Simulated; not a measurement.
# Response to strain in Ca(OH)2

Base system: Ca(OH)₂ (space group P-3m1, No. 164; a = 3.561 Å, c = 4.768 Å; layered). Axes: x lies along a and z along c of the hexagonal cell.

Strains are applied to the cell and any free atomic positions relax; under biaxial strain the out-of-plane vector relaxes too.

Method: PBEsol (PAW, scalar-relativistic without spin-orbit coupling).

Notes on the quantities. pressure: mean of the normal stresses, compression positive.

```json
[
 {"change": "base", "band gap": "4.19 eV", "volume per atom": "10.47 Å³", "electron mass": "0.53 mₑ along c, 0.45 mₑ across (at Γ)", "pressure": "0.00 GPa", "width of the top valence band": "0.94 eV"},
 {"change": "biaxial strain −0.65 %, plane normal [001], relaxed out of plane", "band gap": "4.24 eV", "volume per atom": "10.37 Å³", "electron mass": "0.53 mₑ out of plane, 0.45 mₑ in plane (at Γ)", "pressure": "0.60 GPa", "width of the top valence band": "0.96 eV"},
 {"change": "biaxial strain +2.14 %, plane normal [001], relaxed out of plane", "band gap": "4.02 eV", "volume per atom": "10.81 Å³", "electron mass": "0.53 mₑ out of plane, 0.45 mₑ in plane (at Γ)", "pressure": "-1.82 GPa", "width of the top valence band": "0.89 eV"},
 {"change": "isotropic strain +4.61 %", "band gap": "3.68 eV", "volume per atom": "11.99 Å³", "electron mass": "0.55 mₑ along c, 0.47 mₑ across (at Γ)", "pressure": "-4.14 GPa", "width of the top valence band": "0.67 eV"},
 {"change": "tensor shear ε_yz = −0.57 %", "band gap": "4.18 eV", "volume per atom": "10.47 Å³", "electron mass": "0.53 mₑ along z, 0.45 mₑ across (at Γ)", "pressure": "0.00 GPa", "width of the top valence band": "–"}
]
```

Masses are band curvatures over ±0.01 Å⁻¹ around the edge. Whether these cells are dynamically stable was not tested. No dispersion term is included in the PBEsol runs.
